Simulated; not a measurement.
Terminations of the (111) surface of silicon, measured from the surface 'H on every dangling bond'. Atoms come from or go to: C: graphite, Cl: ½ Cl2(g), Ge: germanium, H: ½ H2(g), S: ⅛ S8(g), Si: silicon. ΔE is the energy of forming the row's surface from that one (negative: more stable at these reservoirs); the vacuum level's shift is aligned on the shared bottom. No zero-point or thermal terms. These are constructed structures in small cells; real faces may alloy, dewet or reconstruct in larger ones, and not all known structures of the face are among them. Slabs of eight silicon layers (four bilayers), Fermi-Dirac smearing of 0.025 eV. Bottom of the slabs: built like the top, H on every dangling bond, free. Relaxed from the named starts with such symmetry as they have, on meshes of like density; energies extrapolated to zero smearing; spin only where a row says so; no spin-orbit coupling, no U. Brackets mark spin-polarised runs, whose order is one that fits the cell. Where a second, spin-polarised start was run, the lower counts. A dash marks a value that is undefined for that row (no clear gap, or no work function of a gapped slab) or was not read reliably on its mesh.

These are PBE (plane waves to 420 eV, PAW) values and carry that method's errors.

| surface | atoms added per 1x1 | ΔE per 1x1 (eV) | shift of the vacuum level (eV) | work function (eV) |
|---|---|---|---|---|
| Ge on one of 4 surface atoms, no caps | +0.25 Ge, -1 H, -0.25 Si | … | 0.02 | 4.40 |
| Cl on every dangling bond | +1 Cl, -1 H | -1.51 | 1.09 | – |
| Ge on one of 4 atoms under the surface, Cl on every dangling bond | +1 Cl, +0.25 Ge, -1 H, -0.25 Si | … | 1.07 | – |
| SH on every dangling bond | +1 S | -0.64 | 0.39 | – |
| Ge on one of 4 surface atoms, H on every dangling bond | +0.25 Ge, -0.25 Si | … | 0.00 | – |
| H on 3 of 4 dangling bonds, none on a one-bond Si at depth 0.0 Å [spin, 1.0 μB a cell] | -0.25 H | 0.28 | 0.05 | – |
| C on one of 4 atoms under the surface, Cl on every dangling bond | +0.25 C, +1 Cl, -1 H, -0.25 Si | … | 0.97 | – |
| Ge on one of 4 atoms under the surface, H on every dangling bond | +0.25 Ge, -0.25 Si | 0.02 | -0.01 | – |

**Question.** Fill in the missing entries.

**Answer.** 
- Ge on one of 4 surface atoms, no caps, ΔE per 1x1 (eV): 1.04
- Ge on one of 4 atoms under the surface, Cl on every dangling bond, ΔE per 1x1 (eV): -1.50
- Ge on one of 4 surface atoms, H on every dangling bond, ΔE per 1x1 (eV): 0.04
- C on one of 4 atoms under the surface, Cl on every dangling bond, ΔE per 1x1 (eV): -1.12
